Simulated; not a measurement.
zinc blende ZnSe, (001) cell, strained to ZnSe -2.0% (held in plane at the lattice of ZnSe strained by -2 %): strain -1.99 and -1.99 % in plane, +2.22 % along the normal after relaxing.

```
CELL_PARAMETERS angstrom
      3.97289     0.00000     0.00000
      0.00000     3.97289     0.00000
      0.00000     0.00000     5.86028
ATOMIC_POSITIONS crystal
  Zn 0.00000 0.00000 0.00000
  Se 0.50000 0.00000 0.25000
  Zn 0.50000 0.50000 0.50000
  Se 0.00000 0.50000 0.75000
```

Methods: PBE (plane waves to 420 eV, PAW); r2SCAN (plane waves to 500 eV, PAW); PBE with spin-orbit coupling (plane waves to 420 eV, PAW); HSE06 (plane waves to 420 eV, PAW); HSE06 with spin-orbit coupling (plane waves to 420 eV, PAW). Geometries and values that name no level are of the first. Values not marked SOC have no spin–orbit coupling; PBE gaps are too small against experiment. Its k-point mesh 8×8×6, Fermi–Dirac width 0.01 eV. HSE06 ran on meshes of its own (5×5×4, 4×4×3); its edges and gaps are taken over the mesh and over extra points off it, mostly where PBE has its edges.

All levels ran on one geometry.

```
level       mesh  gap (eV)  valence edge over the mean potential (eV)  conduction edge (eV)
---------  -----  --------  -----------------------------------------  --------------------
PBE        8×8×6      1.16                                       1.58                  2.74
r2SCAN     8×8×6      1.73                                       1.26                  2.99
HSE06      5×5×4      2.27                                       0.94                  3.21
PBE+SOC    8×8×6      1.04                                       1.70                  2.74
HSE06+SOC  4×4×3      2.14                                       1.08                  3.22
```
